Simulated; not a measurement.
Base system: HgS in the zinc blende structure (space group F-43m, No. 216; a = 5.812 Å). Axes: x, y, z lie along the cube axes.

All numbers come from LDA (PAW; 420 eV plane waves; scalar-relativistic without spin-orbit coupling).

For the base:

The volume per atom comes out as 24.54 Å³.

Modification: biaxial strain +3.00 %, plane normal [001], relaxed out of plane (Cartesian); in-plane vectors clamped, the third vector and the atoms free.

### Question
Predict the new volume per atom.

### Answer
The volume per atom goes up by 0.24 Å³ to 24.78 Å³.

### Question
Estimate the effect on the energy relative to the base.

### Answer
The energy goes up by 5.7 meV/atom.

Spin-orbit coupling, missing from the scalar runs, can matter with Hg. Whether these cells are dynamically stable was not tested. All final runs are without spin polarisation.
